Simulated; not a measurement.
## Worked sum: energy of configuration A over configuration B

Consider the energy of configuration A over configuration B. The value is E(A) − E(B).

A: a slab of TiN (rock salt, Fm-3m) cut along (100), 156 atoms, square cell of 11.90 Å (141.5 Å²), symmetry P1, 12.6 Å thick under 17 Å of vacuum, in-plane vectors held at the crystal's; planes from bottom to top: Ti16N16 × 4 | C4H13NSi2 | C2H6, its two faces unlike (dipole correction applied); added, foreign or displaced atoms, above the top plane: C6H19NSi2 with no Ti–C bond to the solid, its nearest C···Ti contact 2.88 Å; partly filled levels (a metallic host or states in the gap) with PBE; spin state with PBE: run without spin.

B: a slab of TiN (rock salt, Fm-3m) cut along (100), 156 atoms, square cell of 11.90 Å (141.5 Å²), symmetry P1, 12.6 Å thick under 16 Å of vacuum, in-plane vectors held at the crystal's; planes from bottom to top: Ti16N16 × 4 | H8 | C4 | Si2H4 | C2H7N, its two faces unlike (dipole correction applied); added, foreign or displaced atoms, above the top plane: C6H19NSi2 with no bond to the solid, its nearest contact C···Ti 3.26 Å; partly filled levels (a metallic host or states in the gap) with PBE; spin state with PBE: run without spin.

Method: PAW, neutral cells at 0 K with nuclei at rest, on structures from PBE+D3(BJ). The program runs with its default PAW set. Other levels take these structures. The lattices are those relaxed with PBE+D3(BJ), so at other levels the solids can be strained. Larger cells are relaxed from a start prepared with the learned potential CHGNet, on a coarser mesh till forces fall under 0.03 eV/Å, which some starts already meet.

Total energies of the cells in eV, at zero smearing width. They compare only within one column; the weights balance every element.

```tsv
cell	atoms	weight	r2SCAN+D4
A: TiN(100) slab with C6H19NSi2	156	+1	-188625.83416
B: TiN(100) slab with C6H19NSi2	156	−1	-188625.80952
```

r2SCAN+D4: (-188625.83416) − (-188625.80952) = -0.025 eV. The structures were relaxed at a single k-point and the energies taken on a 2×2×1 mesh. With the loose force threshold, this can shift the difference by as much as its own size, so the two configurations are about equal in energy and their order isn't settled.
